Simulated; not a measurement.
Data:

```yaml
crystal:
  lattice:
    - [0.00000, 3.11004, 3.11004]
    - [3.11004, 0.00000, 3.11004]
    - [3.11004, 3.11004, 0.00000]
  atoms:
    - { symbol: Sn, position: [0.00000, 0.00000, 0.00000] }
    - { symbol: Sn, position: [0.25000, 0.25000, 0.25000] }
```

No spin polarisation.

Method: DFT with PBEsol, PAW potentials and a 420 eV plane-wave cutoff, scalar-relativistic without spin-orbit coupling. Γ-centred 12×12×12 mesh, Fermi–Dirac width 0.05 eV.

Problem. Predict the electron mass and band gap.

Solution. 
```json
{
  "electron_mass": "1.7 mₑ along k, 0.072 mₑ across (at L)",
  "band_gap": "0.12 eV"
}
```

Load acts through the strain it causes; cell and atoms are relaxed under it. Masses are band curvatures over ±0.01 Å⁻¹ around the edge. Along k means along the line from Γ to the band edge. No phonon test of stability was made. Real tin turns from the diamond structure to the denser β-Sn well below this pressure, so the compressed cell is hypothetical; denser phases were not computed. The cell was made from Sn in the diamond structure (space group Fd-3m, No. 227) by this change: pressure 9 GPa. Uncompressed diamond-structure Sn is a zero-gap semimetal in reality too. The small gap found here rests on leaving out spin-orbit coupling, which raises the valence band edge of Sn and can close it.
